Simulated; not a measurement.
zinc blende HgS, (110) cell, strained to ZnSe (HgS held in this type, which need not be the stable form; held in plane at the lattice of ZnSe): strain -4.32 and -4.33 % in plane, +4.27 % along the normal after relaxing.

```
CELL_PARAMETERS angstrom
      4.05397     0.00000     0.00000
      0.00000     5.73216     0.00000
      0.00000     0.00000     4.41759
ATOMIC_POSITIONS crystal
  Hg 0.00000 0.98750 0.00000
  S  0.50000 0.26250 0.00000
  Hg 0.50000 0.48750 0.50000
  S  0.00000 0.76250 0.50000
```

Methods: PBE (plane waves to 420 eV, PAW); PBE with spin-orbit coupling (plane waves to 420 eV, PAW); HSE06 (plane waves to 420 eV, PAW). Geometries and values that name no level are of the first. Values not marked SOC have no spin–orbit coupling. Its k-point mesh 8×6×7, Fermi–Dirac width 0.01 eV. HSE06 ran on meshes of its own (5×4×5); its edges and gaps are taken over the mesh and over extra points off it, mostly where PBE has its edges.

All levels ran on one geometry.

```tsv
level	mesh	gap (eV)	valence edge over the mean potential (eV)	conduction edge (eV)
PBE	8×6×7	under 0.05	–	–
HSE06	5×4×5	0.31	1.90	2.22
PBE+SOC	8×6×7	under 0.05	–	–
```
